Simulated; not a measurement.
Consider the surface energy of the Ir(111) slab, the mean of its two faces. Reaction: 12 Ir (fcc) → cell A.

Cell A: a slab of Ir (fcc, Fm-3m) cut along (111), 12 atoms, hexagonal cell of 2.74 Å (6.5 Å²), symmetry P-3m1, 24.5 Å thick under 16 Å of vacuum, in-plane vectors held at the crystal's; planes from bottom to top: Ir × 12; all atoms within 0.5 Å of the crystal's sites, so no reconstruction; spin state with PBE: run without spin, k-point mesh 19×19×1.
```xyz
12
Lattice="2.7377 0.0000 0.0000 1.3689 2.3710 0.0000 0.0000 0.0000 40.5889" Properties=species:S:1:pos:R:3 pbc="T T T"
Ir     1.3689     0.7903     8.0559
Ir     2.7377     1.5806    10.2442
Ir     0.0000     0.0000    12.4659
Ir     1.3689     0.7903    14.7069
Ir     2.7377     1.5806    16.9427
Ir     0.0000     0.0000    19.1783
Ir     1.3689     0.7903    21.4106
Ir     2.7377     1.5806    23.6462
Ir     0.0000     0.0000    25.8820
Ir     1.3689     0.7903    28.1231
Ir     2.7377     1.5806    30.3447
Ir     0.0000     0.0000    32.5331
```

Reference: Ir (fcc, Fm-3m), 1 atom in the cell, a perfect crystal on lattice vectors that match the other cells'; spin state with PBE: run without spin, k-point mesh 19×19×21 on the run's own vectors.

Plane-wave PAW calculations with the program, its default PAW set, cutoff 420 eV, 500 eV for r2SCAN. The structures are at rest with PBE, within the held lattices; other levels are single points on them. Neutral cells; Fermi-Dirac smearing of at most 0.10 eV in the solids, energies taken to zero width. The lattices are those relaxed with PBE, so at other levels the solids can be strained, which adds to the spread. A dispersion term (D3(BJ), or D4 for r2SCAN) was computed beside these levels and is taken off wherever the name lacks it. No zero-point or thermal terms. Cells are local rest points, mostly with their start's symmetry. The runs are scalar-relativistic, without spin-orbit coupling. Values are for these cell sizes.

### Question
Give the value at the level r2SCAN.

### Answer
2.56 J/m², for 12 Ir (fcc) → cell A.

### Question
What do PBE+D3(BJ) and r2SCAN+D4 give, and how wide is the spread of these two and r2SCAN?

### Answer
| Level | value (J/m²) | less r2SCAN |
|---|---|---|
| PBE+D3(BJ) | 3.22 | 0.66 |
| r2SCAN+D4 | 2.92 | 0.36 |

These three levels span 0.66 J/m² (PBE without dispersion is not among them), from r2SCAN (2.56) to PBE+D3(BJ) (3.22).
